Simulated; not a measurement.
Terminations of the (0001) face of TiB2 against the chemical potential of B. Δμ(B) runs from -1.60 eV (Ti-rich) to 0 (B-rich), a span set by the bulk's formation energy; reservoirs: alpha boron, hcp Ti. Values are surface energies in J/m², without vibrational terms. Labels give the top and bottom planes; other terminations than these are not in the comparison.

Level of theory: PBE (plane waves to 420 eV, PAW).

Terminations: Ti / Ti (excess 1 Ti); 2 B / 2 B (excess 2 B).

Which termination is lowest at each limit, and at what surface energy?

Ti-rich: Ti / Ti (excess 1 Ti), 2.19 J/m²; B-rich: 2 B / 2 B (excess 2 B), 2.93 J/m².
